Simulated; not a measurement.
# MoS2: pressure series

Base system: MoS$_{2}$ (space group P-6m2, No. 187; a = 3.1724 Å, c = 19.2399 Å). This is a hypothetical bulk stacking with three layers per cell, not the natural 2H or 3R phase: across one of the three interlayer gaps, S atoms sit directly above S atoms.

Cell and atoms are relaxed at each pressure.

Computed with r2SCAN+rVV10, PAW, 500 eV (no SOC).

Candidates:
(a) P = 10 GPa
(b) P = −1 GPa
(c) P = 0.3 GPa

For the base:

The band gap comes out as 1.12 eV.

Problem. Order them by band gap, lowest first.

Solution. (a) P = 10 GPa (0.60 eV), (c) P = 0.3 GPa (1.09 eV), (b) P = −1 GPa (1.19 eV)

Relaxations keep the symmetry of their start, so a distortion to a lower symmetry or another phase is not found.
